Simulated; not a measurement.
The reference is SnS in the rock salt structure (space group Fm-3m, No. 225; a model cell).

```
CELL_PARAMETERS angstrom
      0.00000     2.92437     2.92437
      2.92437     0.00000     2.92437
      2.92437     2.92437     0.00000
ATOMIC_POSITIONS crystal
  Sn 0.50000 0.50000 0.50000
  S  0.00000 0.00000 0.00000
```

Cartesian axes are those of the cell as printed.

Method: Kohn–Sham DFT with the PBE functional, run with PAW and 420 eV plane waves, no spin-orbit coupling.

For the base:

```
Quantity                            Value
-----------------------------  ----------
Pressure                          0.0 GPa
Shortest interatomic distance  5.526 bohr
```

Perturbation: the cell is compressed by 4.93 % along x with no lateral relaxation; the atoms relax in the strained cell.

Problem. What happens to the energy relative to the base?

Solution. The energy rises by 30 meV/atom.

Problem. How does this affect the pressure?

Solution. The pressure (mean of the normal stresses, compression positive) goes from zero to 3.4 GPa.

Problem. What does the calculation give for the shortest interatomic distance after the change?

Solution. The shortest interatomic distance decreases by 0.272 bohr to 5.254 bohr.

Whether these cells are dynamically stable was not tested. The base started in P3_121 and relaxed to Fm-3m at this level. The final runs are not spin-polarised. Gaps under 0.05 eV, about the width of the smearing, are given as zero.
